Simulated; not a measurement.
A run: KZnF3 with a change (tensor shear ε_xy = +0.67 %); PBEsol (PAW; 420 eV plane waves; scalar-relativistic without spin-orbit coupling).

Input:

Input:
```yaml
crystal:
  lattice:
    - [4.0522761187, 0.02715025, 0]
    - [0.02715025, 4.0522761187, 0]
    - [0, 0, 4.0522761187]
  atoms:
    - { symbol: K, position: [0, 0, 0] }
    - { symbol: Zn, position: [0.5, 0.5, 0.5] }
    - { symbol: F, position: [0.5, 0, 0.5] }
    - { symbol: F, position: [0, 0.5, 0.5] }
    - { symbol: F, position: [0.5, 0.5, 0] }
basis: { ecutwfc: 420, ecutrho_ratio: 4, xc_grid: 2, fft_grid_basis: typed }
kpoints: { mp_grid: { grid: [8, 8, 8] } }
hamiltonian:
  xc: pbesol
  dispersion: none
  pseudopotentials: { kind: paw }
scf: { occupations: { method: fermi_dirac, width: 0.05 }, convergence: { dr2_threshold: 0.0000000005 } }
relax: { f_tol: 0.005, max_steps: 50 }
output: { forces: true, stress: true }
checkpoint: { write: state.ck, write_every: 1000 }
```

Output (explanatory and most iteration lines left out):

```
Relaxation: its limit of steps is 50 (relax.max_steps)
Pseudopotential: K, paw, valence charge 9
Pseudopotential: Zn, paw, valence charge 12
Pseudopotential: F, paw, valence charge 7
Crystal: 5 atoms, lattice volume = 66.539 Å³
Basis set: ecut = 420 eV, 1325 PW (Γ), exchange–correlation on 60×60×60 points (8 copies of the dense FFT grid, shifted against one another)
Bands: 26, of which v1, the nominal top of the filled ones, is band 21 counted from 1 (20 counted from 0)
Symmetry: 8 space group operations
Space group: Cmmm (ITA 65), of the structure as read, at distance tolerance 4.1e-5 Å
k-points: 105 of 512
Functional: x = pbesol(κ = 0.804, μ = 0.12345679012345678), c = pbesol(β = 0.046)
SCF iter   1: F=—  HF=-7202.678439 eV  |F-HF|=—  |Δ(HF+E_count)|=         —  Δρ=1.47e-2  dr2=9.03e-2  ethr=1.77e-3  ⟨swp⟩=6.2  Hψ=13068  notcnv=0
SCF iter   2: F=—  HF=-7202.651535 eV  |F-HF|=—  |Δ(HF+E_count)|=   2.69e-2  Δρ=2.50e-3  dr2=1.60e-3  ethr=2.15e-4  ⟨swp⟩=2.0  Hψ=5934  notcnv=0  defer=103
SCF 1 converged in 10 iterations: F = -7202.651524 eV  dr2 = 5.70e-11
relax step   1: F+E_penalty+E_count = -7202.65152422 eV  Δ(F+E_penalty+E_count) = +0.000e0 eV  max|allowed force component| = 1.161e-28 eV/Å  Δτ_max = 0.0000 Å  (10 SCF iters, accepted)
SCF converged after 10 iterations
Free energy (F): -7202.651524 eV
Internal energy: -7202.651524 eV  (E = F + TS)
E sigma→0 (E₀):  -7202.651524 eV
Fermi energy:    6.000982 eV
--- Forces (eV/Å), atoms counted from 1 ---
  atom   1  K     -0.00000000    -0.00000000     0.00000000
  atom   2  Zn     0.00000000     0.00000000     0.00000000
  atom   3  F      0.00000000     0.00000000     0.00000000
  atom   4  F      0.00000000     0.00000000     0.00000000
  atom   5  F      0.00000000     0.00000000     0.00000000
--- Stress (GPa, compression-positive) ---
        0.010372      -0.447396       0.000000
       -0.447396       0.010372       0.000000
        0.000000       0.000000       0.006987
  P = ⅓ Tr σ = 0.0092 GPa (0.092 kbar)
--- Relaxed structure (1 steps of the walk, 1 accepted, 0 SCFs on fresh bases) ---
  atoms:
    - { symbol: K, position: [0.0, 0.0, 0.0] }
    - { symbol: Zn, position: [0.49999999999999994, 0.49999999999999994, 0.49999999999999994] }
    - { symbol: F, position: [0.49999999999999994, 0.0, 0.49999999999999994] }
    - { symbol: F, position: [0.0, 0.49999999999999994, 0.49999999999999994] }
    - { symbol: F, position: [0.49999999999999994, 0.49999999999999994, 0.0] }
```

The cells carry an imposed strain or load. No phonon test of stability was made. The cell was made from KZnF3 in the cubic perovskite structure (space group Pm-3m, No. 221) by this change: tensor shear ε_xy = +0.67 %. Many cubic perovskites are stable only at high temperature; tilts and polar distortions were not tested.
